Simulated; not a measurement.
**Thickness series in SrO**

Base system: SrO in the rock salt structure (space group Fm-3m, No. 225; a = 5.195 Å). Axes: x, y, z lie along the cube axes.

Free-standing slabs (2 atom(s) a layer) normal to the z axis with 15 Å of vacuum; in-plane cell held at bulk.

Calculations: Kohn–Sham DFT with the PBE functional, run with PAW and 420 eV plane waves, no spin-orbit coupling, earlier PAW set.

Before the change:

| Property | Result |
|---|---|
| Band gap | 3.33 eV |

Question: The aim is a band gap between 2.08 eV and 2.21 eV. Which of these changes reaches it?
A) 3 layers
B) 6 layers
C) 2 layers
D) 4 layers

Answer: C, 2 layers. It gives 2.14 eV; 3 layers gives 2.36 eV; 4 layers gives 2.42 eV; 6 layers gives 2.48 eV. Changes not listed may reach it too

Whether these cells are dynamically stable was not tested.
